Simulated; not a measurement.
Si on the 1x1 (101) surface of tetragonal HfO2 (a metastable polymorph) (cut with top plane O), one in a 2x1 cell, started at the site 'top Hf'

Host crystal: tetragonal HfO2, with a band gap (PBE, scalar-relativistic without spin-orbit coupling).

Calculation: PBE (plane waves to 420 eV, PAW).

Slab: 37 atoms, 7.6 Å thick at the start under the adsorbate (thin: gaps and levels are the slab's own); k 3x3x1, smearing 0.01 eV, dipole-corrected; 16 atoms held, the rest relaxed; held to the start's symmetry, so lower structures may exist; spin-polarised, ending with about 2.0 μB a cell; orders that need a larger cell were not tried, no spin-orbit, no U, no dispersion correction. At the end it is bonded to Hf + O. In PBE this state lies 0.63 eV over the lowest of the starts that converged ('bridge O-O (span 4.0 Å)', where the adsorbate broke or entered a bond of the host).

The energy of the end state, in which the adsorbate broke or entered a bond of the host, against bulk silicon (per atom, not a free atom) is 2.47 eV. The change of the step from the bottom to the top vacuum level, against the clean slab is 0.44 eV, the energy released by relaxation comes out as 1.78 eV and the height of the binding atom over the mean of the top host atoms comes out as 1.243 Å. The magnetic moment of the cell comes out as 2.00 μB and the largest move of a host atom comes out as 1.04 Å. The caution is the host itself rearranges in this cell, so the energy holds part of a reconstruction and the note is in the relaxation the adsorbate left its starting site by 1.4 Å.

A negative adsorption energy means that the adsorbate is more stable on the surface than in its reference.
